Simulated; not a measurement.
BaLiF3 (Pm-3m, No. 221, 5 atoms in the cell; start mp-10250) was calculated with PBEsol (plane waves, PAW).

Settings: plane-wave cutoff 500 eV, 10×10×10 k mesh, Fermi–Dirac smearing 0.05 eV, scalar-relativistic PAW data made under PBE.

Cell (relaxed at this level):

```
CELL_PARAMETERS angstrom
      3.95833     0.00000     0.00000
      0.00000     3.95833     0.00000
      0.00000     0.00000     3.95833
ATOMIC_POSITIONS crystal
  Ba 0.00000 0.00000 0.00000
  Li 0.50000 0.50000 0.50000
  F  0.00000 0.50000 0.50000
  F  0.50000 0.00000 0.50000
  F  0.50000 0.50000 0.00000
```

Question: Give the computed band gap.

Answer: 
* **band gap**: 6.62 eV (on the SCF k mesh)

Note: the relaxation could not lower the start's symmetry, so the cell can be a saddle point above a distorted one.

Spin–orbit coupling is not included.

The computed numbers hold no vibrational or temperature effects.

The result took around 14 core-seconds (rough).

A start named mp-… is a Materials Project structure, which need not be a measured phase.
